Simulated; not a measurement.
## In2S3 (R-3c, No. 167, 10 atoms in the cell; start mp-22375; a measured phase of this formula has another space group): smallest direct gap on the k points sampled by level of theory

No measured value is used here.

| level (code) | value (eV) |
|---|---|
| LDA | 0.53 |
| PBEsol | 0.68 |
| dielectric-dependent PBEsol hybrid | 1.32 |
| HSE06+SOC | ? |
| PBE0 | 2.39 |

Complete the blanks.


- HSE06+SOC, value (eV): 1.74

At these levels the smallest gap is indirect and lower: LDA 0.29, PBEsol 0.45, dielectric-dependent PBEsol hybrid 1.08, HSE06+SOC 1.52, PBE0 2.15 eV. Computed values are for a static lattice. Levels without +SOC have no spin–orbit coupling; where heavier elements are present it shifts gaps, mostly down, and can invert bands.  The dielectric-dependent PBEsol hybrid took an exact-exchange fraction of 0.105 (1/ε∞ as computed). Values are at the PBEsol cell. Cutoffs and k meshes differ between the levels. The program's density-functional and Hartree–Fock values are scalar-relativistic unless marked +SOC, with PAW data made under PBE.

A start named mp-… is a Materials Project structure, which need not be a measured phase.
